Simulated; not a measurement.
Worked sum: formation energy of SnMo2N (P6₃/mmc) from the elements

This concerns the formation energy of SnMo2N (P6₃/mmc) from the elements. Reaction: Sn (white tin) + 2 Mo (bcc) + 1/2 N2 (gas) → SnMo2N (P6₃/mmc). Negative: the products are lower in energy. The value is per atom of the solid.

SnMo2N (P6₃/mmc), 8 atoms in the cell; this is a structure built by hand that this text hasn't matched to a measured one; spin state with PBE: run without spin. Conventional cell: a = 3.2616 Å, b = 3.2616 Å, c = 13.0322 Å, α = 90.00°, β = 90.00°, γ = 120.00°.

Setting: static, neutral cells (PAW) whose structures rest at the PBE level. The program runs with its default PAW set. Other levels take these structures. The lattices are those relaxed with PBE, so at other levels the solids can be strained, which adds to the spread. A dispersion term (D3(BJ), or D4 for r2SCAN) was computed beside these levels and is taken off wherever the name lacks it. Spin-orbit coupling is left out. The d electrons get no Hubbard U.

Total energies of the cells in eV, at zero smearing width. They compare only within one column; the weights balance every element.

```csv
cell,atoms,weight,PBE,PBEsol
SnMo2N (P6₃/mmc),8,+1,-32640.66336,-32247.46718
Sn (white tin),2,−1,-12048.34329,-11899.53539
Mo (bcc),1,−4,-4956.02195,-4897.45825
N2 (gas),2,−1,-768.02626,-756.94351
```

PBE: (-32640.66336) − (-12048.34329) − 4 × (-4956.02195) − (-768.02626) = -0.206 eV; dividing by 8 atoms gives -0.03 eV/atom.

PBEsol: (-32247.46718) − (-11899.53539) − 4 × (-4897.45825) − (-756.94351) = -1.155 eV; dividing by 8 atoms gives -0.14 eV/atom.

What follows from the PBE value: A formula unit of SnMo2N has 4 atoms, so it forms with -0.0258 × 4 = -0.103 eV, or -9.9 kJ/mol at 96.485 kJ/mol per eV.
